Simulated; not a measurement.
# Planar faults of Ir

In-plane lattice held at the perfect crystal's; energies per fault against the perfect crystal. Materials are held in the type named, stable or not.

Calculation: PBE (plane waves to 420 eV, PAW). No spin–orbit coupling.

```json
[
 {"fault": "extrinsic fault in 3C", "layers in the cell": "10", "energy (mJ/m²)": "[?]", "excess height (Å)": "+0.01"},
 {"fault": "E fault in 2H", "layers in the cell": "11", "energy (mJ/m²)": "-530", "excess height (Å)": "+0.01"},
 {"fault": "I1 fault in 2H", "layers in the cell": "12", "energy (mJ/m²)": "-170", "excess height (Å)": "+0.01"},
 {"fault": "I2 fault in 2H", "layers in the cell": "14", "energy (mJ/m²)": "-345", "excess height (Å)": "+0.01"},
 {"fault": "intrinsic fault in 3C", "layers in the cell": "8", "energy (mJ/m²)": "360", "excess height (Å)": "+0.01"},
 {"fault": "twin boundary in 3C", "layers in the cell": "12", "energy (mJ/m²)": "175", "excess height (Å)": "0.00"}
]
```

Task: Complete the blanks.

Result: 
- extrinsic fault in 3C, energy (mJ/m²): 340
